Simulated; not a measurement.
A run: HfO2 with a change (biaxial strain −0.50 %, plane normal [001], relaxed out of plane); PBEsol/PAW, no SOC.

Input:

Input:
```yaml
crystal:
  lattice:
    - [3.5486430105, 0, 0]
    - [0, 3.5486430105, 0]
    - [1.7743215053, -1.7743215053, 2.5281836287]
  atoms:
    - { symbol: Hf, position: [0, 0, 0] }
    - { symbol: O, position: [0.75, 0.75, 0.5] }
    - { symbol: O, position: [0.25, 0.25, 0.5] }
basis: { ecutwfc: 420, ecutrho_ratio: 4, xc_grid: 2, fft_grid_basis: typed }
kpoints: { mp_grid: { grid: [11, 11, 11] } }
hamiltonian:
  xc: pbesol
  dispersion: none
  pseudopotentials: { kind: paw }
scf: { occupations: { method: fermi_dirac, width: 0.05 } }
relax: { f_tol: 0.005, max_steps: 50, cell: { stress_tol: 0.01, fix: [a, b, gamma] } }
output: { forces: true, stress: true }
checkpoint: { write: state.ck, write_every: 1000 }
```

Output (explanatory and most iteration lines left out):

```
Relaxation: its limit of steps is 50 (relax.max_steps)
Pseudopotential: Hf, paw, valence charge 26
Pseudopotential: O, paw, valence charge 6
Crystal: 3 atoms, lattice volume = 31.837 Å³
Basis set: ecut = 420 eV, 609 PW (Γ), exchange–correlation on 48×48×48 points (8 copies of the dense FFT grid, shifted against one another)
Bands: 23, of which v1, the nominal top of the filled ones, is band 19 counted from 1 (18 counted from 0)
Symmetry: 16 space group operations
Space group: I4/mmm (ITA 139), of the structure as read, at distance tolerance 3.2e-5 Å
k-points: 126 of 1331
Functional: x = pbesol(κ = 0.804, μ = 0.12345679012345678), c = pbesol(β = 0.046)
SCF iter   1: F=—  HF=-16725.088596 eV  |F-HF|=—  |Δ(HF+E_count)|=         —  Δρ=1.70e-2  dr2=7.20e-2  ethr=1.77e-3  ⟨swp⟩=4.5  Hψ=10628  notcnv=0
SCF iter   2: F=—  HF=-16725.077242 eV  |F-HF|=—  |Δ(HF+E_count)|=   1.14e-2  Δρ=1.01e-2  dr2=2.63e-2  ethr=1.90e-4  ⟨swp⟩=2.0  Hψ=6289  notcnv=0
SCF 1 converged in 6 iterations: F = -16725.070124 eV  dr2 = 9.22e-9
relax step   1: F+E_penalty+E_count = -16725.07012435 eV  Δ(F+E_penalty+E_count) = +0.000e0 eV  max|allowed force component| = 2.602e-17 eV/Å  Δτ_max = 0.0000 Å  P = +2.028 GPa  Ω = 31.837 Å³  fix = [a, b, gamma]  reactions: a +3.210, b +3.210 GPa  (6 SCF iters, dr2 threshold 1.00e-7 eV, accepted)
[... steps on the carried basis left out ...]
relax step   5: F+E_penalty+E_count = -16725.07016096 eV  Δ(F+E_penalty+E_count) = -3.378e-6 eV  max|allowed force component| = 6.939e-18 eV/Å  Δτ_max = 0.0000 Å  P = +2.184 GPa  Ω = 31.819 Å³  energy of the carried Pulay correction = +3.360e-6 eV  fix = [a, b, gamma]  reactions: a +3.276, b +3.276 GPa  (3 SCF iters, dr2 threshold 2.78e-10 eV, accepted)
Crystal: 3 atoms, lattice volume = 31.819 Å³
SCF iter   1: F=—  HF=-16725.070186 eV  |F-HF|=—  |Δ(HF+E_count)|=         —  Δρ=2.01e-6  dr2=6.25e-10  ethr=2.91e-8  ⟨swp⟩=3.2  Hψ=19587  notcnv=0
SCF iter   2: F=—  HF=-16725.070153 eV  |F-HF|=—  |Δ(HF+E_count)|=   3.27e-5  Δρ=2.72e-6  dr2=1.70e-9  ethr=1.65e-12  ⟨swp⟩=3.4  Hψ=7965  notcnv=0
SCF 6 converged in 7 iterations: F = -16725.070153 eV  dr2 = 3.92e-13
SCF converged after 7 iterations
Free energy (F): -16725.070153 eV
Internal energy: -16725.070153 eV  (E = F + TS)
E sigma→0 (E₀):  -16725.070153 eV
Fermi energy:    18.269856 eV
--- Forces (eV/Å), atoms counted from 1 ---
  atom   1  Hf    -0.00000000     0.00000000     0.00000000
  atom   2  O     -0.00000000     0.00000000    -0.00000000
  atom   3  O      0.00000000    -0.00000000     0.00000000
--- Stress (GPa, compression-positive) ---
        3.276355       0.000000      -0.000000
        0.000000       3.276355       0.000000
       -0.000000       0.000000      -0.000304
  P = ⅓ Tr σ = 2.1841 GPa (21.841 kbar)
--- Relaxed structure (4 steps of the walk, 4 accepted, 2 SCFs on fresh bases) ---
  cell:  # Å, volume = 31.8188 Å³
    - [3.5486430105, 1.7349061261488926e-22, -3.509086336123605e-11]
    - [1.734906098198711e-22, 3.5486430105, 3.509086307858351e-11]
    - [1.7743215052749857, -1.7743215052749857, 2.526732590091012]
  atoms:
    - { symbol: Hf, position: [-7.835055711933854e-37, 7.835055711944139e-37, -6.943344136003034e-37] }
    - { symbol: O, position: [0.75, 0.75, 0.5] }
    - { symbol: O, position: [0.25000000000000006, 0.24999999999999997, 0.5] }
```

Spin-orbit coupling, missing from the scalar runs, can matter with Hf. No phonon test of stability was made. The cell was made from HfO2 in the fluorite structure (space group Fm-3m, No. 225) by this change: biaxial strain −0.50 %, plane normal [001], relaxed out of plane. This is not the structure that HfO2 has at room temperature and ambient pressure.
